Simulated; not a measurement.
NiAs-type CoSb was calculated with RPBE (plane waves, PAW).

Run with plane-wave cutoff 520 eV, 18×18×12 k mesh (along the axes of the cell as run), Fermi–Dirac smearing 0.05 eV, no spin polarisation, scalar-relativistic PAW data made under PBE.

Equation-of-state points:

```tsv
V (Å³/atom)	E − E_lowest (meV/atom)	P (GPa)
16.635	11.55	5.55
16.982	2.78	2.61
17.329	0.00	0.01
17.675	2.54	-2.31
18.022	9.80	-4.37
```

Estimate the bulk modulus from the pressures at 16.982 and 17.675 Å³/atom, and compare it with a fit to all energies.

B = −V dP/dV. Between V = 16.982 and 17.675 Å³/atom, dP/dV = (-2.31 − (2.61))/(17.675 − 16.982) = -7.10 GPa per Å³/atom; at the midpoint 17.328 Å³/atom this gives B ≈ 123 GPa. The third-order Birch–Murnaghan fit gives V0 = 17.330 Å³/atom, B0 = 123 GPa, B′ = 4.9, which lies within 1 % of that estimate.

Shape and atoms are relaxed at each volume.

Note: the bulk modulus comes from volumes at which shape and atoms were relaxed.

Spin–orbit coupling is not included.

Computed values are for the static lattice.

Computing time: roughly 8 core-minutes.

The program is a quantum-chemistry and plane-wave code.
